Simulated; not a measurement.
A structure of diamane on graphene (layers strained to one cell) off equilibrium:

```
CELL_PARAMETERS angstrom
      2.46582     0.00000     0.00000
     -1.23291     2.13546     0.00000
      0.00000     0.00000    25.25000
ATOMIC_POSITIONS crystal
  C  0.33333 0.66667 0.35644
  C  0.66667 0.33333 0.35644
  C  0.66667 0.33333 0.49901
  C  0.00000 0.00000 0.51900
  C  0.00000 0.00000 0.57999
  C  0.33333 0.66667 0.59998
  H  0.66667 0.33333 0.45545
  H  0.33333 0.66667 0.64355
```

These are PBE+D3(BJ) (plane waves to 420 eV, PAW) values and carry that method's errors. No spin–orbit coupling. Its k-point mesh 21×21×1, Fermi–Dirac width 0.05 eV. A dipole correction is on.

Q: What forces act on the atoms (eV/Å, in the order given)?

A: 
```csv
atom,Fx,Fy,Fz
C1,0.000,0.000,-0.070
C2,0.000,0.000,-0.057
C3,0.000,0.000,0.460
C4,0.000,0.000,-0.472
C5,0.000,0.000,0.488
C6,0.000,0.000,-0.532
H7,0.000,0.000,-0.026
H8,0.000,0.000,0.211
```
